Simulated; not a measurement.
PbF2: thickness series

Base system: PbF$_{2}$ in the fluorite structure (space group Fm-3m, No. 225; a = 6.001 Å). Axes: x, y, z lie along the cube axes.

Free-standing slabs (3 atom(s) a layer) normal to [111] with 15 Å of vacuum; in-plane cell held at bulk.

Calculations: PBE, scalar-relativistic without spin-orbit coupling, earlier PAW set.

Candidates:
(a) 3 layers
(b) 1 layer
(c) 5 layers

Before the change:

* **Shortest interatomic distance**: 2.598 Å

**Question.** Order them by shortest interatomic distance, highest first.

**Answer.** (b) 1 layer (2.582 Å), (a) 3 layers (2.506 Å), (c) 5 layers (2.482 Å)

No phonon test of stability was made.
